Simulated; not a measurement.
**Band gaps of oxides: r2SCAN from PBE**

Kohn-Sham band gaps in eV, highest filled to lowest empty level on each run's k-point mesh, so edges off the mesh make the true gap smaller. Crystals with no clear gap at one or both levels aren't in the table, nor are compounds of V to Ni run without spin or salts with parallel moments, so the line says nothing of them. A dispersion term ran beside these levels; it doesn't touch the electrons.

Plane-wave PAW calculations with the program, its default PAW set, cutoff 420 eV, 500 eV for r2SCAN. The structures are at rest with PBE; other levels are single points on them. Neutral cells; Fermi-Dirac smearing of at most 0.05 eV in the solids, energies taken to zero width. The lattices are those relaxed with PBE, so at other levels the solids can be strained, which adds to the spread. The runs are scalar-relativistic, without spin-orbit coupling. The d electrons get no Hubbard U. Runs with 4f elements can settle in higher electronic states, so these values are less sure.
- A relaxation starts from a structure prepared with the learned potential CHGNet (In2O3 (bixbyite, Ia-3)).
- A relaxation runs on a coarser mesh than the energies (In2O3 (bixbyite, Ia-3)).

| crystal | PBE | r2SCAN |
|---|---|---|
| TiO2 (anatase, I4₁/amd); no spin | 2.14 | 2.51 |
| MgO (rock salt, Fm-3m) | 4.46 | 5.34 |
| LiNbO3 (R3c); no spin | 3.54 | 3.95 |
| In2O3 (bixbyite, Ia-3) | 0.94 | 1.44 |
| ZrO2 (fluorite, Fm-3m) | 3.32 | 3.84 |
| HfO2 (fluorite, Fm-3m) | 3.75 | ___ |
| CeO2 (fluorite, Fm-3m); no moments | 1.92 | 2.18 |
| SrTiO3 (cubic perovskite, Pm-3m), tilts not tried; no spin | 1.84 | 2.21 |

### Question
What does a linear fit of the r2SCAN gap to the PBE gap predict for the withheld row, and how well does it hold?

### Answer
With x = the PBE gap and y = the r2SCAN gap, the seven complete rows give Σx = 18.16, Σy = 21.47, Σx² = 55.9808, Σxy = 65.5252. The slope is b = (nΣxy − ΣxΣy)/(nΣx² − (Σx)²) = 1.108 and the intercept a = (Σy − bΣx)/n = 0.193 eV. The fitted rows themselves scatter about the line by 0.14 eV (root mean square; median size 0.14), most for MgO (rock salt, Fm-3m) and In2O3 (bixbyite, Ia-3) (0.21 each). For HfO2 (fluorite, Fm-3m), x = 3.75 gives y = 0.193 + (1.108) × (3.75) = 4.35 eV. The run itself gives 4.24 eV, so the line misses by 0.11 eV.
